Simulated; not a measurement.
Functionals compared on F on the 1x1 (0001) surface of W2C (cut with top plane 3 W), one in a 1x1 cell, started at the site 'bridge W-W (span 2.9 Å)', in the program (plane waves, PAW). The structure was relaxed with PBE; the other rows are single points on it, each with its references at the same level. Cutoff 420 eV.

Host crystal: W2C, a metal or without a clear band gap (PBE).

Model: 18-atom slab, 7.0 Å thick at the start under the adsorbate (thin: gaps and levels are the slab's own), 6x6x1 mesh, Fermi-Dirac 0.1 eV, dipole correction, 8 atoms held, the rest relaxed; start symmetry kept, larger cells not searched; no spin, no spin-orbit, no U, no dispersion correction. At the end it is bonded to 3 W. In PBE this state lies 0.07 eV over the lowest of the starts that converged ('top W'). These notes are the PBE run's. Adsorption energies are against ½ F2(g). A negative adsorption energy means that the adsorbate is more stable on the surface than in its reference.

| functional | adsorption energy (eV) | work function of the top face (eV) | change of the work function (eV) | rough cost of the single point |
|---|---|---|---|---|
| PBE | -3.71 | 4.78 | -0.18 | – |
| RPBE | -3.48 | 4.64 | -0.17 | around 60 core-seconds (rough) |

The program is a first-principles code.
